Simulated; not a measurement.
Consider CuCl in the zinc blende structure (space group F-43m, No. 216; a = 5.357 Å). Axes: x, y, z lie along the cube axes.

All numbers come from plane-wave PAW DFT at the r2SCAN level (unnamed code 500 eV), scalar-relativistic without spin-orbit coupling.

Base values:

| Item | Value |
|---|---|
| Band gap | 0.97 eV |
| Valence-band top at Γ | 0.00, 0.00, 0.00 eV |

Modification: a free-standing slab of 7 layers (14 atoms, 2 a layer) is cut normal to [110], with 15 Å of vacuum and the in-plane cell held at bulk.

**Question.** Estimate the effect on the band gap and valence-band top at Γ.

**Answer.** The band gap goes up by 0.46 eV to 1.43 eV; the valence-band top at Γ (three highest levels, from the VBM) changes from 0.00, 0.00, 0.00 eV to 0.00, -0.18, -0.28 eV.

Whether these cells are dynamically stable was not tested. No Hubbard U is applied. All final runs are without spin polarisation.
